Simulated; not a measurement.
Here is the system:

```
ZnS
1.0
   -0.01800     2.68183     2.68183
    2.68183    -0.01800     2.68183
    2.68183     2.68183    -0.01800
Zn S
1 1
Cartesian
 -0.00334  -0.00334  -0.00334
  1.33975   1.33975   1.33975
```

All values below come from r2SCAN with spin-orbit coupling, rigid bands (plane waves, PAW). Condition of this run: uniaxial stress along [111] of 1 GPa (compression positive) (the target of the relaxation). How the cell was made: cell and atoms relaxed with r2SCAN, then loaded as said.

Problem. Predict the electron conductivity mass (n e² τ/σ) at 300 K and light doping, with σ taken along a cubic axis (x, y and z are equal).

Solution. 0.21 mₑ.

Problem. Predict the hole conductivity mass (n e² τ/σ) at 300 K and light doping, with σ again taken along a cubic axis.

Solution. 0.76 mₑ. This isn't the mass in every direction: under this stress, holes are much lighter along [111] than across it.

Problem. And the band gap?

Solution. 2.68 eV at this level; semilocal functionals usually fall short of the measured gap.

Rigid bands, one relaxation time for all states, no polarons.
